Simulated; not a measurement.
Here is the system:

```yaml
crystal:
  lattice:
    - [5.30356, 0.00000, 0.00000]
    - [0.00000, 5.30356, 0.00000]
    - [0.00000, 0.00000, 3.26189]
  atoms:
    - { symbol: Zn, position: [0.18561, 0.18561, 0.50000] }
    - { symbol: Zn, position: [0.81439, 0.81439, 0.50000] }
    - { symbol: Zn, position: [0.31439, 0.68561, 0.00000] }
    - { symbol: Zn, position: [0.68561, 0.31439, 0.00000] }
    - { symbol: O, position: [0.81369, 0.18631, 0.50000] }
    - { symbol: O, position: [0.18631, 0.81369, 0.50000] }
    - { symbol: O, position: [0.31369, 0.31369, 0.00000] }
    - { symbol: O, position: [0.68631, 0.68631, 0.00000] }
```

No spin polarisation.

Computed with PBEsol (plane waves to 420 eV, PAW, spin-orbit coupling left out). Γ-centred 6×6×10 mesh, Fermi–Dirac width 0.05 eV.

Question: Predict the electron mass (principal values).

Answer: 0.15, 0.18, 0.18 mₑ (at Γ).

Question: What is the computed gap character?

Answer: Direct at Γ.

Load acts through the strain it causes; cell and atoms are relaxed under it. Effective masses come from finite differences of ±0.01 Å⁻¹. Stability against distortions was not tested. No other phases were tried under pressure. The cell was made from ZnO (space group P4_2/mnm, No. 136; a cell from a computed database, its experimental status unchecked) by this change: pressure 10 GPa. This is not the structure that ZnO has at room temperature and ambient pressure.

The program is an electronic-structure code.
